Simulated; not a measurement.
KTaO3: pressure series

The parent structure is KTaO3 in the cubic perovskite structure (space group Pm-3m, No. 221; a = 4.0244 Å).

Cell and atoms are relaxed at each pressure.

Method: Kohn–Sham DFT with the PBE functional, run with PAW and 420 eV plane waves, scalar-relativistic without spin-orbit coupling.

| pressure (GPa) | band gap (eV) |
|---|---|
| -2 | 2.14 |
| -1 | 2.15 |
| 0 | 2.16 |
| 7 | ? |
| 15 | 2.32 |

### Question
Fit E_g = E₀ + αP + βP² to the rows shown and predict the withheld row.

### Answer
Least squares on the printed values gives E₀ = 2.16 eV, α = 10.1 meV/GPa, β = 0.039 meV/GPa² (largest residual 0.00 eV); this predicts 2.23 eV, and the run gives 2.24 eV, in agreement. The gaps are rounded to 0.01 eV, which is too coarse to settle the size or even the sign of β; only the nearly linear rise is resolved.

With Ta present, leaving out spin-orbit coupling can change the band edges. Load acts through the strain it causes; cell and atoms are relaxed under it. No phonon test of stability was made. No other phases were tried under pressure.
